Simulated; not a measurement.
**metastable alpha cristobalite: the defect Hf on the Si site**

Computed with PBE, PAW (plane waves to 420 eV). A supercell of 96 sites (2×2×2 repeats of a cell of 12 atoms) was used; the energies come from a 2×2×2 shifted sampling of its zone. Site at the start: the Si site. Energies of charged states are corrected for periodic images (point charge plus alignment at distant sites). Dielectric constants: PBE linear response of the host. Host gap at this level: 5.51 eV. A cell of this size leaves errors of a few tenths of an eV. Levels are measured in PBE's own, too narrow, gap. Spin–orbit coupling is left out, which matters for these heavy elements. Each state is the lowest found from its start.

Formation energies E_f are given with the Fermi level at the valence-band maximum. Chemical conditions: O-rich (Δμ(Si) = -8.35 eV, Δμ(Hf) = -10.48 eV, bounded by HfSiO4 (I4_1/amd); only phases computed here count, gases as isolated molecules at 0 K); Si-rich (Δμ(Si) = 0.00 eV, Δμ(Hf) = -2.13 eV, bounded by HfSiO4 (I4_1/amd); only phases computed here count, gases as isolated molecules at 0 K). Reference phases: Hf: hcp Hf, Si: silicon.

Charges with a result: +1, 0, −1. Others weren't obtained, and one of them could lie lower, also by skipping a charge.

```tsv
charge	moment (μB)	largest move off a lattice site (Å)	image correction with alignment (eV)	E_f, O-rich (eV)	E_f, Si-rich (eV)
+1*	fractional	0.48	–	–	–
0	not spin-polarised	0.47	0.00	1.15	1.15
−1*	quenched	0.47	–	–	–
```

* At this level the carrier isn't localised at the defect: at charge +1 holes occupy the valence band; at charge −1 electrons occupy the conduction band. Such a state is shallow or no state of the defect, and this cell gives it no level.

Starting moments that weren't kept: charge −1 began with 1 μB and ended with 0.0.

Flagged in the runs: a doubtful potential alignment, a host whose relaxation on this sampling wasn't shown to rest, a strain field that reaches the edge of the cell.

All states together cost very roughly 3 core-hours.
